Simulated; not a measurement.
# By hand: formation energy of the neutral 4 P_Si + V_Si in Si (diamond, Fd-3m)

Consider the formation energy of the neutral 4 P_Si + V_Si in Si (diamond, Fd-3m). Reaction: 59 Si (diamond) + 4 P (black phosphorus) → cell A.

A: a supercell of 64 sites of Si (diamond, Fd-3m) with one empty Si site amid 4 P; four times P on a Si site (3 Si at 2.30 Å); the closest two of these centres are 2.2 Å apart, the farthest 3.6 Å; spin state with PBE: run without spin.

Method: PAW, neutral cells at 0 K with nuclei at rest, on structures from PBE+D3(BJ). The program runs with its default PAW set. Other levels take these structures. The lattices are those relaxed with PBE+D3(BJ), so at other levels the solids can be strained, which adds to the spread. Larger cells are relaxed from a start prepared with the learned potential CHGNet till forces fall under 0.03 eV/Å, which some starts already meet. The cell is small for its defects, so this is an ordered compound on the host's lattice rather than an isolated defect. Cell A has symmetry P-43m within 0.02 Å and got no random move, so less symmetric positions, which may lie lower, weren't tried.

Total energies of the cells in eV, at zero smearing width. They compare only within one column; the weights balance every element.

```
cell                  atoms  weight     r2SCAN+D4           LDA
--------------------  -----  ------  ------------  ------------
A: Si:4 P_Si + V_Si      63      +1  -40749.54495  -38813.97024
Si (diamond)             64  −59/64  -40907.72420  -38953.26903
P (black phosphorus)      4      −1   -3037.10579   -2903.83067
```

r2SCAN+D4: (-40749.54495) − 59/64 × (-40907.72420) − (-3037.10579) = -0.631 eV.

LDA: (-38813.97024) − 59/64 × (-38953.26903) − (-2903.83067) = -0.095 eV.
